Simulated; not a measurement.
**AlAs: response to strain**

Consider AlAs in the zinc blende structure (space group F-43m, No. 216; a = 5.7284 Å). Axes: x, y, z lie along the cube axes.

Strains are applied to the cell and any free atomic positions relax; under biaxial strain the out-of-plane vector relaxes too.

Computed with PBE/PAW, no spin-orbit coupling.

Notes on the quantities. energy relative to the base: free energy F.

| change | energy relative to the base | gap character | smallest direct gap |
|---|---|---|---|
| base | 0 meV/atom | indirect, Γ → X | 1.78 eV |
| biaxial strain +3.74 %, plane normal [001], relaxed out of plane | ? | indirect, Γ → M | 1.25 eV |
| biaxial strain +3.56 %, plane normal [111], relaxed out of plane | +26 meV/atom | direct at Γ | – |
| isotropic strain −1.79 % | +15 meV/atom | indirect, Γ → X | 2.20 eV |
| tensor shear ε_yz = −0.72 % | +0.8 meV/atom | indirect, Γ → X | ? |
| tensor shear ε_xy = −1.81 % | +4.9 meV/atom | indirect, Γ → X | ? |

Some entries are withheld; estimate them.


- biaxial strain +3.74 %, plane normal [001], relaxed out of plane, energy relative to the base: +20 meV/atom
- tensor shear ε_yz = −0.72 %, smallest direct gap: 1.71 eV
- tensor shear ε_xy = −1.81 %, smallest direct gap: 1.59 eV

No phonon test of stability was made. k-point labels follow each cell's own Brillouin zone.
